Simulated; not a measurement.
## By hand: formation energy of Au_i in Pb (fcc, Fm-3m)

Subject: the formation energy of Au_i in Pb (fcc, Fm-3m). Reaction: 64 Pb (fcc) + Au (fcc) → cell A.

A: a supercell of 64 sites of Pb (fcc, Fm-3m) with Au off the lattice sites (6 Pb at 2.82 Å); spin state with PBE: run without spin.

The program with PAW potentials; structures come from PBE+D3(BJ) relaxations, nuclei static, no net charge. The program runs with its default PAW set. Other levels take these structures. The lattices are those relaxed with PBE+D3(BJ), so at other levels the solids can be strained. Larger cells are relaxed from a start prepared with the learned potential CHGNet, on a coarser mesh till forces fall under 0.03 eV/Å, which some starts already meet. The runs are scalar-relativistic, without spin-orbit coupling. Mesh and cell size may move defect energies by 0.1 eV or more. Cell A has symmetry Fm-3m within 0.02 Å and got no random move, so less symmetric positions, which may lie lower, weren't tried.

Total energies of the cells in eV, at zero smearing width. They compare only within one column; the weights balance every element.

```json
[
 {"cell": "A: Pb:Au_i", "atoms": "65", "weight": "+1", "r2SCAN+D4": "-776105.84921"},
 {"cell": "Pb (fcc)", "atoms": "64", "weight": "−1", "r2SCAN+D4": "-762942.58900"},
 {"cell": "Au (fcc)", "atoms": "1", "weight": "−1", "r2SCAN+D4": "-13163.73361"}
]
```

r2SCAN+D4: (-776105.84921) − (-762942.58900) − (-13163.73361) = 0.473 eV.

What follows from the r2SCAN+D4 value: With the reservoirs of the reaction as written, and without entropy terms or charged states, the share of sites that hold the defect in equilibrium is exp(−0.47 eV/k_BT) = 4.3×10^-3 at 1000 K. This is a formal figure, since lead is molten at that temperature; in the solid, which is colder, the same formula gives a smaller share.
